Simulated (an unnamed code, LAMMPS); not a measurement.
Random Si-Ge alloy, 4x4x4 cubic cells, lattice parameter by Vegard's rule

Cell 22.04 × 22.04 × 22.04 Å, Si440Ge72, 512 atoms. Prepared with Tersoff's 1989 multicomponent potential (SiCGe.tersoff) run with LAMMPS: minimisation of the atoms' positions in this fixed cell, which is stretched for the potential (pressure -2.4 GPa), so the classical minimum isn't one over the cell's size. 

That structure was relaxed on with PBE, support functions at accuracy medium on the grid of 370 eV (unnamed code). Basis: localised support functions (accuracy medium) on a full density matrix. k-points: zone centre alone; occupations: Fermi-Dirac, 0.020 eV; spin polarisation not allowed. No spin-orbit coupling.

What does DFT change in the classical structure?

The energy falls by 0.2 meV an atom over 2 steps; atoms move by 0.009 Å root mean square, 0.02 Å at most.
| quantity | classical minimum | after DFT steps |
|---|---|---|
| 4-fold atoms (%) | 100.0 | 100.0 |
| spread of bond angles (°) | 0.7 | 0.8 |
